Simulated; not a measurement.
Worked example: self-consistent single point of MoS2 in its undistorted, metallic 1T-type form (octahedral Mo; R-3m, 3 atoms in the cell), not the stable semiconducting 2H phase, in the unnamed code.

Method of the run: LDA (PW92), PAW files made with PBE (plane waves; the unnamed code).

```xyz
3
Lattice="1.5609 0.9012 6.1906 -1.5609 0.9012 6.1906 0.0000 -1.8024 6.1906" Properties=species:S:1:pos:R:3 pbc="T T T"
Mo     0.0000     0.0000     0.0000
S      0.0000     0.0000     4.6216
S      0.0000     0.0000    13.9502
```

Reference input (self-consistent single point, DFT, PBEsol, plane waves, PAW files made with PBE): kpoints.mp_grid.grid = 12 12 12; hamiltonian.xc = pbesol; hamiltonian.pseudopotentials = {kind: paw} (an earlier, softer set of the program's PAW files); scf.occupations.method = gaussian; scf.occupations.width = 0.2 eV. This run's input differs from it in these lines:

Unnamed-code input:
```diff
@@ -13,3 +13,3 @@
 hamiltonian:
-  xc: pbesol
+  xc: lda
   pseudopotentials:
```

Output, abridged:

```
SCF iter   1: F=—  HF=-6584.913902 eV  |F-HF|=—  |Δ(HF+E_count)|=         —  Δρ=5.90e-2  dr2=2.31e0  ethr=3.10e-3  ⟨swp⟩=6.2  Hψ=18599  notcnv=0
all-band conjugate gradients solve this SCF's bands
preconditioner: auto → Kerker (q_TF=auto, 2.429 Å⁻¹)
SCF iter   2: F=—  HF=-6584.397898 eV  |F-HF|=—  |Δ(HF+E_count)|=   5.16e-1  Δρ=3.37e-2  dr2=8.55e-1  ethr=3.10e-3  ⟨swp⟩=2.8  Hψ=6434  notcnv=0
   [... lines left out ...]
SCF iter   5: F=—  HF=-6584.103581 eV  |F-HF|=—  |Δ(HF+E_count)|=   2.31e-3  Δρ=1.41e-3  dr2=1.43e-3  ethr=3.17e-5  ⟨swp⟩=2.9  Hψ=7057  notcnv=0
SCF iter   6: F=—  HF=-6584.103334 eV  |F-HF|=—  |Δ(HF+E_count)|=   2.47e-4  Δρ=1.72e-4  dr2=2.10e-5  ethr=5.51e-6  ⟨swp⟩=2.6  Hψ=5224  notcnv=0
SCF iter   7: F=—  HF=-6584.103336 eV  |F-HF|=—  |Δ(HF+E_count)|=   2.36e-6  Δρ=3.87e-5  dr2=7.84e-7  ethr=8.08e-8  ⟨swp⟩=2.2  Hψ=5007  notcnv=0
SCF iter   8: F=-6584.103336 eV  HF=-6584.103336 eV  |F-HF|=9.76e-9  |Δ(HF+E_count)|=   1.79e-7  Δρ=8.28e-6  dr2=2.97e-8  ethr=3.85e-10  ⟨swp⟩=8.2  Hψ=17939  notcnv=0
SCF 1 converged in 8 iterations: F = -6584.103336 eV  dr2 = 2.97e-8
Free energy (F): -6584.103336 eV
Internal energy: -6584.079592 eV  (E = F + TS)
E sigma→0 (E₀):  -6584.091464 eV
Entropy (-TS):   -0.023744 eV (-7.915 meV/atom)
Fermi energy:    11.228680 eV
--- Forces (eV/Å), atoms counted from 1 ---
  atom   1  Mo    -0.00000000     0.00000000     0.00000000
  atom   2  S      0.00000000    -0.00000001    -0.36248983
  atom   3  S      0.00000000     0.00000001     0.36248983
--- Stress (GPa, compression-positive) ---
       -0.125278       0.000000       0.000000
        0.000000      -0.125278       0.000000
        0.000000       0.000000       1.206398
  P = ⅓ Tr σ = 0.3186 GPa (3.186 kbar)
  The stress holds the Pulay correction. Without it, at fixed plane waves, as pw.x and ABINIT print it: P = 0.2801 GPa
```

The run converged in 8 iterations. Against the reference run the pressure goes from 3.15 to 0.32 GPa and the largest force goes from 0.542 to 0.362 eV/Å.

The starting cell comes from a database of computed structures (which also holds hypothetical and non-ambient phases and stackings), without a prior relaxation at this level. Its lattice was rescaled by a random factor within 2.5 % of one. Spin polarisation is off. The unnamed code's pressure includes its estimate of the finite-basis (Pulay) stress.
